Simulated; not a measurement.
Reference: AlP (F-43m), PBEsol with spin-orbit coupling, rigid bands (plane waves, PAW); geometry: cell and atoms relaxed with PBEsol.

Space group F-43m (No. 216); a = b = c = 5.4707 Å, α = β = γ = 90.00°

```csv
atom,site,symmetry,x,y,z
Al,4a,-43m,0.0000,0.0000,0.0000
P,4c,-43m,0.2500,0.2500,0.2500
```
(The calculation used a cell of 2 atoms; values per cell refer to that cell.)

| Item | Result |
|---|---|
| band gap | 1.43 eV |
| electron conductivity mass | 0.33 mₑ |
| hole conductivity mass | 0.68 mₑ |
| Seebeck coefficient, n-type 1e19 cm⁻³ | -263 μV/K |

Question: Swap Al for Ga, keeping the structure type. How do these values move?

Answer: GaP (F-43m): volume per atom 20.5 to 20.1 Å³; band gap stays about the same (1.43 eV to 1.43 eV); electron conductivity mass rises (0.33 mₑ to 0.35 mₑ); hole conductivity mass falls (0.68 mₑ to 0.48 mₑ); Seebeck coefficient, n-type 1e19 cm⁻³ rises in size (-263 μV/K to -332 μV/K).

Question: Replace Al by B on the same sites and relax. What happens?

Answer: BP (F-43m): volume per atom 20.5 to 11.5 Å³; band gap falls (1.43 eV to 1.10 eV); electron conductivity mass stays about the same (0.33 mₑ to 0.33 mₑ); hole conductivity mass falls (0.68 mₑ to 0.42 mₑ); Seebeck coefficient, n-type 1e19 cm⁻³ rises in size (-263 μV/K to -336 μV/K).

Question: Swap Al for In, keeping the structure type. How do these values move?

Answer: InP (F-43m): volume per atom 20.5 to 25.4 Å³; band gap falls (1.43 eV to 0.54 eV); electron conductivity mass falls (0.33 mₑ to 0.056 mₑ); hole conductivity mass falls (0.68 mₑ to 0.56 mₑ); Seebeck coefficient, n-type 1e19 cm⁻³ falls in size (-263 μV/K to -44 μV/K).

Moves up to 5 % count as about the same. Masses are for dilute carriers at 300 K, harmonic means over directions unless an axis is named. Seebeck coefficients are for the stated density at 300 K, with one relaxation time for all states and whether or not that doping can be reached.
